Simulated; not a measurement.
# Ba2TiO4 (P4/mmm, No. 123, 7 atoms in the cell; start mp-36194; a measured phase of this formula has another space group): properties by level of theory

```tsv
level (code)	lattice parameter a (Å)	cohesive energy (eV/atom)	band gap (eV)
LDA	3.879	6.97	1.97
PBEsol	3.917	6.36	1.97
r²SCAN	3.945	6.03	2.41
```

Computed values are for a static lattice. Levels without +SOC have no spin–orbit coupling; where heavier elements are present it shifts gaps, mostly down, and can invert bands.  Each level is taken at its own relaxed cell. Cutoffs differ between the levels. The program's density-functional and Hartree–Fock values are scalar-relativistic unless marked +SOC, with PAW data made under PBE.

Caveats: the cell is a stack of slabs with wide empty gaps between them, which hold together so weakly that the relaxation does not fix the c axis or the bulk modulus, so neither is listed; the relaxation could not lower the start's symmetry, so the cell can be a saddle point above a distorted one (LDA, PBEsol, r²SCAN). The program's density-functional and Hartree–Fock values are scalar-relativistic unless marked +SOC, with PAW data made under PBE.

Free atoms are spin-polarised, in the lowest state found; at levels without +SOC their spin–orbit coupling is left out.

Static lattice: no zero-point or thermal effects.

A start named mp-… is a Materials Project structure, which need not be a measured phase.

The program is an electronic-structure code.
